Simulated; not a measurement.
Consider Tl in the hcp (Mg type) structure (space group P6_3/mmc, No. 194; a = 3.4761 Å, c = 5.4715 Å; relaxed with 0.1 eV smearing). Axes: x lies along a and z along c of the hexagonal cell.

All numbers come from PBEsol (PAW, no SOC).

Perturbation: the cell is compressed by 1.00 % along x with no lateral relaxation; the atoms relax in the strained cell.

Q: Predict the stress tensor and what it implies for the stiffness.

A: Stress of the strained cell less that of the base (GPa, compression positive):
```
    0.4     0.0     0.0
    0.0     0.3     0.0
    0.0     0.0     0.3
```

Then −Δσ_ii/ε with ε = -0.0100 gives relaxed-ion elastic constants: C11 ≈ 42 GPa, C12 ≈ 35 GPa and C13 ≈ 31 GPa.

Whether these cells are dynamically stable was not tested.
